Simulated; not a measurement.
N on the 1x1 (0001) surface of hexagonal WC (cut with top plane W), one in a 2x1 cell, energies for each (14.8 Å²). Energies are against ½ N2(g), without zero-point or thermal terms; each row is named by its start.

Host crystal: hexagonal WC, a metal or without a clear band gap (PBE).

Method: PBE (plane waves to 420 eV, PAW).

Set-up: 15 atoms, 8.4 Å thick at the start under the adsorbate (thin: gaps and levels are the slab's own); mesh 6x12x1; 0.1 eV smearing; dipole correction on; 6 atoms held, the rest relaxed; each run with such symmetry as its start has; spin where the adsorbate may keep a moment, no spin-orbit, no U, no dispersion correction.

A negative adsorption energy means that the adsorbate is more stable on the surface than in its reference. Starts that drift may end in the same place. Heights count from the host atoms within 0.3 Å of the top one.

| starting site | E_ads (eV) | height (Å) | nearest host atom (Å) | bonded to | Δ work function (eV) | lateral drift (Å) | moment (μB) |
|---|---|---|---|---|---|---|---|
| top W | -1.10 | 1.08 | W 1.91 | 3 W | 0.49 | 1.6 | 0.0 |
| over C at depth 1.4 Å | -1.70 | 1.13 | W 1.95 | 3 W | 1.04 | 0.1 | – |
| hollow W-W-W | -1.10 | 1.08 | W 1.91 | 3 W | 0.49 | 0.1 | – |
| bridge W-W (span 2.9 Å) | -1.70 | 1.13 | W 1.95 | 3 W | 1.04 | 0.9 | – |
